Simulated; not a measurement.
The work function (top / bottom face where they differ) in a series of structures.

Cell A: a slab of Ir (fcc, Fm-3m) cut along (111), 7 atoms, hexagonal cell of 2.74 Å (6.5 Å²), symmetry P-3m1, 13.3 Å thick under 16 Å of vacuum, in-plane vectors held at the crystal's; planes from bottom to top: Ir × 7; all atoms within 0.5 Å of the crystal's sites, so no reconstruction; spin state with PBE: run without spin, k-point mesh 19×19×1.
```
CELL_PARAMETERS angstrom
      2.73751     0.00000     0.00000
      1.36876     2.37076     0.00000
      0.00000     0.00000    29.41102
ATOMIC_POSITIONS crystal
  Ir 0.66667 0.66667 0.27389
  Ir 0.00000 0.00000 0.34825
  Ir 0.33333 0.33333 0.42378
  Ir 0.66667 0.66667 0.50000
  Ir 0.00000 0.00000 0.57622
  Ir 0.33333 0.33333 0.65175
  Ir 0.66667 0.66667 0.72611
```

Cell B: a slab of Ir (fcc, Fm-3m) cut along (100), 8 atoms, oblique cell of 2.74 × 3.87 Å (7.5 Å²), symmetry P4/nmm, 13.4 Å thick under 16 Å of vacuum, in-plane vectors held at the crystal's; planes from bottom to top: Ir × 8; all atoms within 0.5 Å of the crystal's sites, so no reconstruction; spin state with PBE: run without spin, k-point mesh 24×17×1.
```yaml
crystal:
  lattice:
    - [2.73751, 0.00000, 0.00000]
    - [-2.73751, 2.73751, 0.00000]
    - [0.00000, 0.00000, 29.55000]
  atoms:
    - { symbol: Ir, position: [0.00000, 0.00000, 0.33562] }
    - { symbol: Ir, position: [0.00000, 0.50000, 0.27372] }
    - { symbol: Ir, position: [0.00000, 0.00000, 0.46736] }
    - { symbol: Ir, position: [0.00000, 0.50000, 0.40178] }
    - { symbol: Ir, position: [0.00000, 0.00000, 0.59822] }
    - { symbol: Ir, position: [0.00000, 0.50000, 0.53264] }
    - { symbol: Ir, position: [0.00000, 0.00000, 0.72628] }
    - { symbol: Ir, position: [0.00000, 0.50000, 0.66438] }
```

Cell C: a slab of Ir (fcc, Fm-3m) cut along (110), 12 atoms, rectangular cell of 3.87 × 2.74 Å (10.6 Å²), symmetry Pmmn, 14.8 Å thick under 16 Å of vacuum, in-plane vectors held at the crystal's; planes from bottom to top: Ir × 12; all atoms within 0.5 Å of the crystal's sites, so no reconstruction; spin state with PBE: run without spin, k-point mesh 12×17×1.
```xyz
12
Lattice="3.8714 0.0000 0.0000 0.0000 2.7375 0.0000 0.0000 0.0000 31.0563" Properties=species:S:1:pos:R:3 pbc="T T T"
Ir     0.0000     2.0531     9.3145
Ir     1.9357     0.6844     8.1356
Ir     0.0000     2.0531    12.1161
Ir     1.9357     0.6844    10.7628
Ir     0.0000     2.0531    14.8372
Ir     1.9357     0.6844    13.4646
Ir     0.0000     2.0531    17.5918
Ir     1.9357     0.6844    16.2191
Ir     0.0000     2.0531    20.2935
Ir     1.9357     0.6844    18.9402
Ir     0.0000     2.0531    22.9207
Ir     1.9357     0.6844    21.7418
```

All numbers come from an electronic-structure code, plane waves with PAW, its PAW set soft_1, cutoff 420 eV, 500 eV for r2SCAN. The structures are at rest with PBE, within the held lattices; other levels are single points on them. Neutral cells; Fermi-Dirac smearing of at most 0.10 eV in the solids, energies taken to zero width. The lattices are those relaxed with PBE, so at other levels the solids can be strained, which adds to the spread. No structure search was made; lower ones may exist. Spin-orbit coupling is left out. Values are for these cell sizes. A dispersion term ran beside these levels; it doesn't touch the electrons. Vacuum level less Fermi level; the slabs are metallic.

### Question
Predict the work function (top / bottom face where they differ) (eV) of each cell with PBE.

### Answer
```
system   PBE
------  ----
A       5.49
B       5.55
C       4.96
```

With PBE the top face's value is lowest for C and highest for B.

### Question
How do the other levels compare?

### Answer
| system | r2SCAN |
|---|---|
| A | 5.53 |
| B | 5.64 |
| C | 4.96 |

With r2SCAN the top face's value is lowest for C and highest for B.
